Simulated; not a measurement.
A structure of tetragonal HfO2 with La and F, 48 sites off equilibrium:

```xyz
48
Lattice="7.2087 7.2087 0.0000 -7.2087 7.2087 0.0000 0.0000 0.0000 5.2641" Properties=species:S:1:pos:R:3 pbc="T T T"
La    -1.8022     5.4636     2.6480
Hf    -1.8022     8.9165     2.6803
Hf     1.7669     1.7514     2.6938
Hf     1.8875     5.2662     2.5358
Hf     1.8374     8.9601     2.6938
Hf    -5.4919     5.2662     2.5358
Hf     5.4066     5.1943     2.6394
Hf    -1.8022     1.5451     2.5463
Hf    -3.7096     3.5705    -0.0765
Hf    -3.6352     7.1790    -0.0676
Hf    -0.0529    -0.1441     0.0879
Hf     0.1052     3.5705    -0.0765
Hf     0.0309     7.1790    -0.0676
Hf     0.0033    10.6201     0.0148
Hf     3.6010     3.4114     0.0148
Hf     3.6572     7.0646     0.0879
F     -1.8022     3.4427     1.7334
O     -1.8022     7.4043     1.3740
O     -5.7746     7.1659     1.7798
O      1.7046     3.4972     1.5025
O      2.1702     7.1659     1.7798
O      1.8998    10.7059     1.5025
O     -1.8022    10.6303     1.5666
O      5.4066     6.9710     1.5602
O     -1.8022     4.0483     4.6510
O     -1.8022     7.2812     4.1971
O     -5.5554     7.6141     4.4309
O      1.9197     3.5878     4.1361
O      1.9510     7.6140     4.4309
O      1.6847    10.7966     4.1361
O     -1.8022    10.7969     4.2209
O      5.4066     7.4101     4.2122
O     -3.7850     5.4537     1.0517
O     -3.8255     8.9140     1.0838
O     -0.2424     1.7741     0.8690
O      0.1807     5.4537     1.0517
O      0.2211     8.9140     1.0838
O     -0.0167    12.4068     1.0267
O      3.6211     5.1981     1.0267
O      3.8468     8.9828     0.8690
O     -3.9374     5.6097     3.7604
O     -3.5852     8.9736     3.6728
O     -0.1095     2.2546     3.4583
O      0.3331     5.6097     3.7604
O     -0.0192     8.9736     3.6728
O     -0.0500    12.7323     3.6658
O      3.6544     5.5236     3.6658
O      3.7139     9.4633     3.4583
```

The numbers are results of PBE (plane waves to 420 eV, PAW), not measurements. No spin–orbit coupling. Its k-point mesh 2×2×4, Fermi–Dirac width 0.01 eV.

Task: What forces act on the atoms (eV/Å, in the order given), and what is the pressure?

Result: 
```csv
atom,Fx,Fy,Fz
La1,0.000,0.025,0.220
Hf2,0.000,0.041,-0.293
Hf3,-0.239,-0.058,-0.191
Hf4,-0.010,0.099,-0.038
Hf5,0.239,-0.058,-0.191
Hf6,0.010,0.099,-0.038
Hf7,0.000,0.192,0.068
Hf8,0.000,0.259,-0.033
Hf9,0.267,-0.037,0.090
Hf10,-0.130,-0.118,0.209
Hf11,0.075,0.199,-0.123
Hf12,-0.267,-0.037,0.090
Hf13,0.130,-0.118,0.209
Hf14,0.094,0.123,0.035
Hf15,-0.094,0.123,0.035
Hf16,-0.075,0.199,-0.123
F17,0.000,0.086,-0.129
O18,0.000,-0.199,-0.046
O19,0.039,-0.057,-0.036
O20,0.057,0.067,-0.063
O21,-0.039,-0.057,-0.036
O22,-0.057,0.067,-0.063
O23,0.000,0.000,-0.029
O24,0.000,-0.129,0.031
O25,0.000,0.106,-0.120
O26,0.000,-0.036,-0.154
O27,0.074,-0.005,-0.051
O28,0.006,0.016,-0.069
O29,-0.074,-0.005,-0.051
O30,-0.006,0.016,-0.069
O31,0.000,-0.103,0.028
O32,0.000,-0.069,-0.026
O33,-0.056,-0.022,0.002
O34,0.053,0.013,0.061
O35,-0.022,-0.133,0.095
O36,0.056,-0.022,0.002
O37,-0.053,0.013,0.061
O38,-0.036,-0.043,0.086
O39,0.036,-0.043,0.086
O40,0.022,-0.133,0.095
O41,0.253,0.006,0.032
O42,0.061,0.035,0.115
O43,-0.004,-0.068,0.044
O44,-0.253,0.006,0.032
O45,-0.061,0.035,0.115
O46,0.033,-0.106,0.044
O47,-0.033,-0.106,0.044
O48,0.004,-0.068,0.044
```

Pressure: 6.58 GPa.
